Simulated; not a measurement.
Antifluorite Li2Se

All values below come from r²SCAN+rVV10 (PAW).

Numerical settings: plane-wave cutoff 560 eV, 10×10×10 k mesh, Fermi–Dirac smearing 0.01 eV, scalar-relativistic PAW data made under PBE.

Cell: relaxed at this level.

- equilibrium volume per atom: 17.66 Å³/atom
- bulk modulus B0: 36.3 GPa
- lattice parameter a: 5.962 Å
- band gap: 3.40 eV (indirect)
- smallest direct gap on the k points sampled: 4.09 eV
- pressure derivative B′ of the bulk modulus: 3.9

Measured, for comparison: equilibrium volume per atom 18.02 Å³/atom, lattice constant a 6.002 Å (temperature not stated, not corrected to a static lattice; as tabulated in Syrotyuk et al. (2015), arXiv:1510.06546). Computed (rounded) less measured: equilibrium volume per atom -2.0 %, lattice constant a -0.7 %. A static lattice is as a rule a little smaller and stiffer than an uncorrected measurement, which narrows the difference in the equilibrium volume per atom, lattice constant a and would widen misses of the other sign.

Spin–orbit coupling is not included.

Static lattice: no zero-point or thermal effects.

It cost about 110 core-seconds (a rough figure) of CPU time.

The program is a quantum-chemistry and plane-wave code.
